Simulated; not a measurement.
## Migration barriers: F vacancy in K2GeF6 (P-3m1), charge state +1

Defect: F vacancy in K2GeF6 (P-3m1), charge state +1. These are PBE, PAW (plane waves to 420 eV) values and carry that method's errors.

72-site cell at the relaxed PBE lattice, the Γ point alone, smearing 0.01 eV, spin-restricted, no finite-size correction. Static, classical nuclei. The charge state is imposed; whether it is stable for some Fermi level was not computed. Forms of the defect that were not tried may lie lower.

Barriers: single points on a 2×2×2 k-point mesh shifted by half a step along c at the bands' geometries.

```
Route                                                                                 Start site over the lowest site run (eV)  Hop (Å)  Forward barrier (eV)  Backward barrier (eV)  Neighbours at the start  Neighbours at the saddle  Saddle order  Forward, on the band's own sampling (eV)
------------------------------------------------------------------------------------  ----------------------------------------  -------  --------------------  ---------------------  -----------------------  ------------------------  ------------  ----------------------------------------
one F atom jumps into the vacancy from a nearby F site (strongly reconstructed ends)                                      0.00     2.93                  0.23                   0.23             Ge at 1.84 Å  Ge at 1.95, Ge at 2.34 Å   not checked                                      0.23
```

Paths come from climbing-image nudged elastic band runs. Along the tabulated route other atoms move strongly too: the path over all atoms is 7.06 Å long for a hop of 2.93 Å, so its 0.23 eV belongs to the jump together with the rearrangement around it, not to a lone F atom moving through a fixed lattice.   A further band (one F atom jumps into the vacancy from a nearby F site, 2.61 Å) gave 0.075 eV forward on its own sampling, 0.075 eV above the lowest site run, but much of the cell moves along it, so it is not taken as a result. A further band (one F atom jumps into the vacancy from a nearby F site, 3.00 Å) gave 0.91 eV forward on its own sampling, 0.91 eV above the lowest site run, but its whole barrier lies in one image, so it is not taken as a result. A further band (one F atom jumps into the vacancy from a nearby F site, 1.31 Å) gave 0.041 eV forward on its own sampling, 0.041 eV above the lowest site run, but it is nearly flat, so it is not taken as a result.
